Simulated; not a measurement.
## AlB2-type NbB₂: properties by level of theory

| level (code) | lattice parameter a (Å) | lattice parameter c (Å) |
|---|---|---|
| PBE-D4 | 3.092 | (withheld) |
| r²SCAN | 3.103 | 3.321 |
| r²SCAN+rVV10 | 3.101 | 3.314 |

Question: Fill in the missing entries.

Answer: 
- PBE-D4, lattice parameter c (Å): 3.279

The program's density-functional and Hartree–Fock values are scalar-relativistic unless marked +SOC, with PAW data made under PBE.

Computed values are for the static lattice.
